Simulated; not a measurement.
A15 Cr3Si, treated with PBE-D3(BJ) (PAW).

Settings: plane-wave cutoff 520 eV, 12×12×12 k mesh, Fermi–Dirac smearing 0.05 eV, no spin polarisation, scalar-relativistic PAW data made under PBE.

Cell (relaxed at this level):

Space group Pm-3n (No. 223); a = b = c = 4.468 Å, α = β = γ = 90.00°

| atom | site | symmetry | x | y | z |
|---|---|---|---|---|---|
| Cr | 6c | -4m.2 | 0.0000 | 0.5000 | 0.2500 |
| Si | 2a | m-3. | 0.0000 | 0.0000 | 0.0000 |

Task: Give the computed bulk modulus and pressure derivative B′ of the bulk modulus.

Result: 
* **bulk modulus**: 263 GPa
* **pressure derivative B′ of the bulk modulus**: 4.2

The run finds no gap.

Computing time: around 2.7 core-minutes (rough).
